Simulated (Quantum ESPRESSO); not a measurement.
A self-consistent single point of Li3N (P6/mmm, 4 atoms in the cell) with Quantum ESPRESSO.

Level of theory: PBE, GBRV 1.5 ultrasoft (PBE) pseudopotentials (plane waves; Quantum ESPRESSO).

```
Li3N
1.0
    3.62381     0.00000     0.00000
   -1.81190     3.13831     0.00000
    0.00000     0.00000     3.86967
Li N
3 1
Direct
  0.00000   0.00000   0.50000
  0.33333   0.66667   0.00000
  0.66667   0.33333   0.00000
  0.00000   0.00000   0.00000
```

Reference input (self-consistent single point, DFT, PBE, plane waves, GBRV 1.5 ultrasoft (PBE) pseudopotentials): ecutwfc = 40 Ry; ecutrho = 200 Ry; occupations = smearing; smearing = gaussian; degauss = 0.00147 Ry; potentials = {Li: li_pbe_v1.4.uspp.F.UPF, N: n_pbe_v1.2.uspp.F.UPF}; K_POINTS = automatic 9 9 7 0 0 0; conv_thr = 1e-10 Ry; mixing_beta = 0.4. This run's input differs from it in these lines:

```diff
@@ -17,3 +17,3 @@
    smearing = 'gaussian'
-   degauss = 0.00147
+   degauss = 0.058799
 /
```

Output, abridged:

```
     Self-consistent Calculation

     iteration #  1     ecut=    40.00 Ry     beta= 0.40

     total energy              =     -63.64597852 Ry
     estimated scf accuracy    <       0.31212599 Ry

     iteration #  2     ecut=    40.00 Ry     beta= 0.40

     total energy              =     -63.67450082 Ry
     estimated scf accuracy    <       0.11339337 Ry

     iteration #  3     ecut=    40.00 Ry     beta= 0.40

     total energy              =     -63.66859335 Ry
     estimated scf accuracy    <       0.02931278 Ry

   [... 9 blocks of this kind left out ...]

     iteration # 13     ecut=    40.00 Ry     beta= 0.40

     total energy              =     -63.67173413 Ry
     estimated scf accuracy    <          2.1E-10 Ry

     iteration # 14     ecut=    40.00 Ry     beta= 0.40
     End of self-consistent calculation

     the Fermi energy is     3.0999 ev

!    total energy              =     -63.67173413 Ry
     estimated scf accuracy    <          3.5E-11 Ry
     smearing contrib. (-TS)   =      -0.00362130 Ry
     internal energy E=F+TS    =     -63.66811283 Ry

     convergence has been achieved in  14 iterations

     Forces acting on atoms (cartesian axes, Ry/au):

     atom    1 type  1   force =     0.00000000    0.00000000   -0.00000000
   [... zero for the other atoms too ...]

     Total force =     0.000000     Total SCF correction =     0.000000

          total   stress  (Ry/bohr**3)                   (kbar)     P=        3.64
   0.00003328  -0.00000000   0.00000000            4.90       -0.00        0.00
  -0.00000000   0.00003328  -0.00000000           -0.00        4.90       -0.00
   0.00000000   0.00000000   0.00000766            0.00        0.00        1.13

   JOB DONE.
```

The run converged in 14 iterations. Against the reference run the free energy drops by 2.3 meV/atom and the pressure moves little (0.29 to 0.36 GPa).

The starting cell comes from a database of computed structures (which also holds hypothetical and non-ambient phases and stackings), without a prior relaxation at this level. Its lattice was rescaled by a random factor within 2.5 % of one. The run gives no clean gap (levels at the Fermi energy touch, overlap or are partly filled at this smearing), which alone does not show that the compound is a metal.
